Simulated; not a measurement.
```
CELL_PARAMETERS angstrom
      4.04758     0.00000     0.00000
     -2.02379     3.50530     0.00000
      0.00000     0.00000    41.08570
ATOMIC_POSITIONS crystal
  Zn 0.33333 0.66667 0.99780
  Se 0.33333 0.66667 0.05835
  Zn 0.66667 0.33333 0.07875
  Se 0.66667 0.33333 0.13916
  Zn 0.33333 0.66667 0.15961
  Se 0.33333 0.66667 0.22002
  Zn 0.66667 0.33333 0.24048
  Se 0.66667 0.33333 0.30089
  Zn 0.33333 0.66667 0.32137
  Se 0.33333 0.66667 0.38179
  Zn 0.66667 0.33333 0.40209
  Se 0.66667 0.33333 0.46225
  Cd 0.33333 0.66667 0.49038
  S  0.33333 0.66667 0.55222
  Cd 0.66667 0.33333 0.57580
  S  0.66667 0.33333 0.63786
  Cd 0.33333 0.66667 0.66144
  S  0.33333 0.66667 0.72351
  Cd 0.66667 0.33333 0.74709
  S  0.66667 0.33333 0.80917
  Cd 0.33333 0.66667 0.83275
  S  0.33333 0.66667 0.89484
  Cd 0.66667 0.33333 0.91850
  S  0.66667 0.33333 0.98087
```

Methods: PBE (plane waves to 420 eV, PAW); HSE06 (plane waves to 420 eV, PAW); HSE06 with spin-orbit coupling (plane waves to 420 eV, PAW). Geometries and values that name no level are of the first. Values not marked SOC have no spin–orbit coupling; PBE gaps are too small against experiment. Its k-point mesh 9×9×1, Fermi–Dirac width 0.01 eV. HSE06 ran on meshes of its own (6×6×1, 6×6×3); its edges and gaps are taken over the mesh and over extra points off it, mostly where PBE has its edges.

Task: This cell holds two materials in layers. Name them, and give its gap and band alignment.

Result: A (0001) superlattice of 6 layers of ZnSe and 6 of CdS (both in the wurtzite type), in-plane lattice that of ZnSe; the cell holds Zn6Se6Cd6S6 (ZnSe held in this type, which need not be the stable form). Offsets are the edge of CdS less that of ZnSe.
| Quantity | Result |
|---|---|
| strain of bulk CdS held on this lattice, in plane and along the normal | -3.54 %, then +3.08 % |
| PBE gap of the superlattice over the mesh and listed points off it | 0.55 eV |
| slope of the mean potential energy in ZnSe | +1.4 MV/cm × e |
| slope of the mean potential energy in CdS | -0.9 MV/cm × e |
| HSE06 gap of the superlattice over the mesh and listed points off it | 1.44 eV |
| HSE06+SOC gap of the superlattice over the mesh and listed points off it | 1.30 eV |
| valence offset, CdS less ZnSe (PBE) | -0.31 eV |
| valence offset, CdS less ZnSe (HSE06 edges on the PBE line-up) | -0.33 eV |
